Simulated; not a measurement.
Start of a relaxation of fcc Cu (1 1 0) on tetragonal ZrO2 (1 0 0) (film strained to the substrate, started from cuts of the bulks and a machine-learned relaxation; slabs Zr8O16 and Cu16, which can lie off the formulas), prepared with a machine-learned potential:

```yaml
crystal:
  lattice:
    - [5.28288, 0.00000, 0.08364]
    - [0.00000, 3.62105, -0.02806]
    - [0.86554, -1.11452, 26.73139]
  atoms:
    - { symbol: Zr, position: [0.38348, 0.50687, 0.05691] }
    - { symbol: Zr, position: [0.88232, 0.02341, 0.10298] }
    - { symbol: O, position: [0.16589, 0.00238, 0.04466] }
    - { symbol: O, position: [0.63593, 0.00298, 0.04669] }
    - { symbol: O, position: [0.10062, 0.52730, 0.11361] }
    - { symbol: O, position: [0.61120, 0.52870, 0.11797] }
    - { symbol: Zr, position: [0.47365, 0.55551, 0.19429] }
    - { symbol: Zr, position: [0.96947, 0.07530, 0.24902] }
    - { symbol: O, position: [0.28186, 0.05471, 0.19189] }
    - { symbol: O, position: [0.77382, 0.05232, 0.18385] }
    - { symbol: O, position: [0.16901, 0.57848, 0.25771] }
    - { symbol: O, position: [0.67726, 0.57918, 0.25744] }
    - { symbol: Zr, position: [0.48425, 0.60483, 0.33054] }
    - { symbol: Zr, position: [0.98485, 0.12359, 0.38561] }
    - { symbol: O, position: [0.28773, 0.10352, 0.32695] }
    - { symbol: O, position: [0.77655, 0.10482, 0.32392] }
    - { symbol: O, position: [0.17291, 0.62720, 0.39143] }
    - { symbol: O, position: [0.68105, 0.63652, 0.39804] }
    - { symbol: Zr, position: [0.58800, 0.66866, 0.47635] }
    - { symbol: Zr, position: [0.08414, 0.19208, 0.52559] }
    - { symbol: O, position: [0.37263, 0.16611, 0.47006] }
    - { symbol: O, position: [0.85945, 0.16144, 0.46434] }
    - { symbol: O, position: [0.30505, 0.69148, 0.53823] }
    - { symbol: O, position: [0.82987, 0.68694, 0.53592] }
    - { symbol: Cu, position: [0.05422, 0.35698, 0.65725] }
    - { symbol: Cu, position: [0.55516, 0.35703, 0.65802] }
    - { symbol: Cu, position: [0.31473, 0.84580, 0.61366] }
    - { symbol: Cu, position: [0.80949, 0.84619, 0.61256] }
    - { symbol: Cu, position: [0.55239, 0.40373, 0.75218] }
    - { symbol: Cu, position: [0.05167, 0.40341, 0.75185] }
    - { symbol: Cu, position: [0.80331, 0.88056, 0.70453] }
    - { symbol: Cu, position: [0.30253, 0.88123, 0.70505] }
    - { symbol: Cu, position: [0.04970, 0.44352, 0.84565] }
    - { symbol: Cu, position: [0.55009, 0.44354, 0.84569] }
    - { symbol: Cu, position: [0.30126, 0.92442, 0.79929] }
    - { symbol: Cu, position: [0.80170, 0.92417, 0.79907] }
    - { symbol: Cu, position: [0.54246, 0.47912, 0.93755] }
    - { symbol: Cu, position: [0.04398, 0.47874, 0.93759] }
    - { symbol: Cu, position: [0.80022, 0.96259, 0.89409] }
    - { symbol: Cu, position: [0.30009, 0.96268, 0.89417] }
```

Method: PBE (plane waves to 420 eV, PAW). No spin–orbit coupling; the runs are not spin-polarised. Its k-point mesh 5×7×1, Fermi–Dirac width 0.05 eV.

Held fixed: cell quantities a, b, gamma; free forces relaxed under 0.04 eV/Å.

Q: What does it relax into, and how much energy is released?

A: The energy falls by 1.263 eV, and the end has space group P1.

```yaml
crystal:
  lattice:
    - [5.28329, -0.00093, 0.05148]
    - [0.00195, 3.61666, -0.18032]
    - [0.71362, -2.24193, 26.06360]
  atoms:
    - { symbol: Zr, position: [0.26957, 0.28113, 0.04197] }
    - { symbol: Zr, position: [0.77130, 0.83085, 0.09212] }
    - { symbol: O, position: [0.05266, 0.77120, 0.03122] }
    - { symbol: O, position: [0.52736, 0.77336, 0.03288] }
    - { symbol: O, position: [0.98005, 0.33742, 0.09877] }
    - { symbol: O, position: [0.49486, 0.34520, 0.10601] }
    - { symbol: Zr, position: [0.39372, 0.42580, 0.18716] }
    - { symbol: Zr, position: [0.90602, 0.97530, 0.23794] }
    - { symbol: O, position: [0.20021, 0.91828, 0.17963] }
    - { symbol: O, position: [0.68408, 0.91248, 0.17430] }
    - { symbol: O, position: [0.10010, 0.48296, 0.24565] }
    - { symbol: O, position: [0.61676, 0.48795, 0.25043] }
    - { symbol: Zr, position: [0.51331, 0.56856, 0.33167] }
    - { symbol: Zr, position: [0.02559, 0.11802, 0.38245] }
    - { symbol: O, position: [0.31925, 0.06089, 0.32397] }
    - { symbol: O, position: [0.80258, 0.05573, 0.31918] }
    - { symbol: O, position: [0.21909, 0.62551, 0.38999] }
    - { symbol: O, position: [0.73523, 0.63112, 0.39531] }
    - { symbol: Zr, position: [0.64785, 0.71248, 0.47748] }
    - { symbol: Zr, position: [0.14959, 0.26189, 0.52763] }
    - { symbol: O, position: [0.43901, 0.20591, 0.47082] }
    - { symbol: O, position: [0.92424, 0.19827, 0.46361] }
    - { symbol: O, position: [0.36648, 0.77207, 0.53840] }
    - { symbol: O, position: [0.89173, 0.77003, 0.53674] }
    - { symbol: Cu, position: [0.10627, 0.39662, 0.66055] }
    - { symbol: Cu, position: [0.60668, 0.39899, 0.66270] }
    - { symbol: Cu, position: [0.36695, 0.85408, 0.61700] }
    - { symbol: Cu, position: [0.86229, 0.85285, 0.61572] }
    - { symbol: Cu, position: [0.58857, 0.49698, 0.76134] }
    - { symbol: Cu, position: [0.08916, 0.49599, 0.76036] }
    - { symbol: Cu, position: [0.84784, 0.94656, 0.71070] }
    - { symbol: Cu, position: [0.34776, 0.94734, 0.71137] }
    - { symbol: Cu, position: [0.07142, 0.59336, 0.85824] }
    - { symbol: Cu, position: [0.57135, 0.59410, 0.85891] }
    - { symbol: Cu, position: [0.33004, 0.04453, 0.80925] }
    - { symbol: Cu, position: [0.83062, 0.04355, 0.80827] }
    - { symbol: Cu, position: [0.55684, 0.68793, 0.95388] }
    - { symbol: Cu, position: [0.05217, 0.68670, 0.95261] }
    - { symbol: Cu, position: [0.81248, 0.14179, 0.90691] }
    - { symbol: Cu, position: [0.31286, 0.14428, 0.90906] }
```
